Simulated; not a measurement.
**MgTe, response to strain**

Start from MgTe in the wurtzite structure (space group P6_3mc, No. 186; a = 4.561 Å, c = 7.413 Å). Axes: x lies along a and z along c of the hexagonal cell.

Strains are applied to the cell and any free atomic positions relax; under biaxial strain the out-of-plane vector relaxes too.

Levels (PAW): PBEsol (420 eV, scalar-relativistic without spin-orbit coupling); HSE06 (420 eV, scalar-relativistic without spin-orbit coupling).

Band gaps by level, all at the geometries relaxed with PBEsol:

| case | PBEsol | HSE06 |
|---|---|---|
| base | 2.39 eV | 3.37 eV |
| biaxial strain −2.92 %, plane normal [001], relaxed out of plane | 2.34 eV | ? |
| biaxial strain +2.15 %, plane normal [001], relaxed out of plane | 2.14 eV | 3.10 eV |
| isotropic strain −5.47 % | 2.98 eV | ? |

Task: Complete the table.

Result: 
- biaxial strain −2.92 %, plane normal [001], relaxed out of plane, HSE06: 3.32 eV
- isotropic strain −5.47 %, HSE06: 3.83 eV

Single points use the geometry relaxed with PBEsol. HSE06 was sampled on its mesh, a few special points and the semilocal edge points, so its gap is an upper bound. Spin-orbit coupling, missing from the scalar runs, can matter with Te. Whether these cells are dynamically stable was not tested.
